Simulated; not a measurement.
Base system: KNbO3 in the cubic perovskite structure (space group Pm-3m, No. 221; a = 3.996 Å). Axes: x, y, z lie along the cube axes.

The values are results of plane-wave PAW DFT at the r2SCAN level (unnamed code 500 eV), no spin-orbit coupling, not measurements.

A first run, uniaxial strain ε_zz = +1.19 %, gives secant values C11 ≈ 400 GPa and C12 ≈ 78 GPa from its stress. A second run applies isotropic strain +2.98 %.

Q: What does linear elasticity predict for the bulk modulus −ΔP/(ΔV/V₀) in the second run, and what does the run give?

A: Linear elasticity: (C11 + 2 C12)/3 = 190 GPa. The run gives 150 GPa; any difference comes from nonlinear terms at these strains and numerical noise.

No phonon test of stability was made. Many cubic perovskites are stable only at high temperature; tilts and polar distortions were not tested. This is not the structure that KNbO3 has at room temperature and ambient pressure.
